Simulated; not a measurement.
Start of a relaxation of (Zn,Cd)O alloy cell Cd5Zn3O8 (wurtzite start), prepared with a machine-learned potential:

```
CELL_PARAMETERS angstrom
      7.06226    -0.00027    -0.00102
     -0.00046    12.23642     0.00190
     -0.00162     0.00175    11.25884
ATOMIC_POSITIONS crystal
  Cd 0.00722 0.16362 0.00224
  Cd 0.00592 0.15758 0.49399
  Cd 0.49111 0.16702 0.00594
  Cd 0.49478 0.16203 0.48950
  Zn 0.25078 0.42000 0.00501
  Cd 0.25065 0.41924 0.49339
  Zn 0.99997 0.66876 0.99585
  Cd 0.99669 0.67401 0.50177
  Cd 0.74878 0.42683 0.00236
  Cd 0.74691 0.42274 0.49530
  Cd 0.50065 0.67285 0.99980
  Cd 0.50462 0.67546 0.49876
  Zn 0.25229 0.90862 0.99831
  Zn 0.25172 0.91189 0.49648
  Cd 0.75170 0.90825 0.99222
  Zn 0.74809 0.91057 0.50356
  Zn 0.25703 0.07395 0.24811
  Cd 0.25177 0.06745 0.74830
  Cd 0.74547 0.07862 0.25220
  Cd 0.74868 0.07342 0.74319
  Zn 0.49743 0.33503 0.24588
  Cd 0.50353 0.33686 0.75104
  Cd 0.24934 0.58677 0.23762
  Cd 0.24991 0.59092 0.75819
  Cd 0.99823 0.33279 0.24144
  Cd 0.99757 0.33742 0.75355
  Zn 0.74537 0.58878 0.24403
  Zn 0.75212 0.59457 0.75304
  Zn 0.49906 0.83736 0.25294
  Zn 0.49857 0.83125 0.74354
  Cd 0.00365 0.83393 0.24760
  Zn 0.00232 0.82956 0.74861
  O  0.02029 0.15406 0.20049
  O  0.00383 0.16591 0.69304
  O  0.48154 0.17215 0.20521
  O  0.49651 0.16633 0.68821
  O  0.26705 0.41179 0.18295
  O  0.25019 0.42336 0.68917
  O  0.97783 0.66264 0.17541
  O  0.98487 0.67370 0.69997
  O  0.72911 0.42611 0.20048
  O  0.75069 0.43840 0.69522
  O  0.51565 0.67912 0.19869
  O  0.51657 0.67327 0.69981
  O  0.27030 0.91742 0.18036
  O  0.24931 0.89545 0.67824
  O  0.73232 0.90831 0.18932
  O  0.75137 0.89766 0.68659
  O  0.25169 0.06246 0.42703
  O  0.25087 0.06396 0.94462
  O  0.74908 0.06478 0.45066
  O  0.74723 0.08333 0.94154
  O  0.50130 0.33216 0.42359
  O  0.48282 0.34218 0.94824
  O  0.25013 0.59045 0.43558
  O  0.23432 0.57929 0.95858
  O  0.99673 0.32972 0.43856
  O  0.01603 0.34044 0.95342
  O  0.75178 0.58984 0.42113
  O  0.76642 0.59645 0.93125
  O  0.50012 0.84789 0.43444
  O  0.48094 0.83969 0.92181
  O  0.99890 0.84812 0.44620
  O  0.02225 0.82546 0.93246
```

All values below come from PBE (plane waves to 420 eV, PAW). No spin–orbit coupling. Its k-point mesh 3×2×2, Fermi–Dirac width 0.01 eV.

Held fixed: nothing of the cell; free forces relaxed under 0.03 eV/Å.

**Question.** What does it relax into, and how much energy is released?

**Answer.** The energy falls by 0.069 eV, and the end has space group P1.

```
CELL_PARAMETERS angstrom
      7.02818    -0.00393    -0.00729
     -0.00681    12.22512     0.01777
     -0.01163     0.01636    11.17863
ATOMIC_POSITIONS crystal
  Cd 0.00752 0.16428 0.00093
  Cd 0.00835 0.15719 0.49369
  Cd 0.49063 0.16791 0.00551
  Cd 0.49449 0.16211 0.48816
  Zn 0.24978 0.42027 0.00485
  Cd 0.24952 0.41994 0.49241
  Zn 0.00021 0.66920 0.99591
  Cd 0.99601 0.67432 0.50289
  Cd 0.74720 0.42784 0.00091
  Cd 0.74613 0.42306 0.49591
  Cd 0.50113 0.67391 0.99957
  Cd 0.50472 0.67547 0.49807
  Zn 0.25416 0.90949 0.99895
  Zn 0.25240 0.91122 0.49674
  Cd 0.75360 0.90873 0.99047
  Zn 0.74961 0.91010 0.50298
  Zn 0.25665 0.07392 0.24755
  Cd 0.25295 0.06653 0.74752
  Cd 0.74429 0.07739 0.25198
  Cd 0.74871 0.07265 0.74172
  Zn 0.49625 0.33526 0.24635
  Cd 0.50238 0.33633 0.75016
  Cd 0.24838 0.58626 0.23664
  Cd 0.25096 0.59102 0.75869
  Cd 0.99575 0.33235 0.24102
  Cd 0.99755 0.33693 0.75294
  Zn 0.74387 0.58861 0.24433
  Zn 0.75252 0.59425 0.75278
  Zn 0.50031 0.83724 0.25286
  Zn 0.50029 0.83079 0.74341
  Cd 0.00443 0.83351 0.24663
  Zn 0.00428 0.82949 0.74907
  O  0.01869 0.15376 0.20080
  O  0.00506 0.16568 0.69352
  O  0.48268 0.17255 0.20604
  O  0.49625 0.16648 0.68762
  O  0.26535 0.41171 0.18424
  O  0.24949 0.42439 0.68905
  O  0.97668 0.66263 0.17586
  O  0.98626 0.67359 0.70062
  O  0.72781 0.42625 0.20053
  O  0.75019 0.43871 0.69650
  O  0.51429 0.67958 0.19901
  O  0.51707 0.67284 0.69892
  O  0.27094 0.91744 0.18136
  O  0.25076 0.89477 0.67858
  O  0.73298 0.90786 0.18812
  O  0.75313 0.89706 0.68691
  O  0.25195 0.06139 0.42740
  O  0.25080 0.06412 0.94490
  O  0.74961 0.06442 0.45158
  O  0.74645 0.08354 0.94100
  O  0.49988 0.33190 0.42511
  O  0.48152 0.34219 0.94838
  O  0.24868 0.59124 0.43517
  O  0.23513 0.57982 0.95984
  O  0.99507 0.32877 0.43933
  O  0.01447 0.34069 0.95439
  O  0.75186 0.58998 0.42204
  O  0.76562 0.59746 0.93188
  O  0.50133 0.84784 0.43468
  O  0.48134 0.84029 0.92209
  O  0.99967 0.84750 0.44557
  O  0.02395 0.82595 0.93330
```
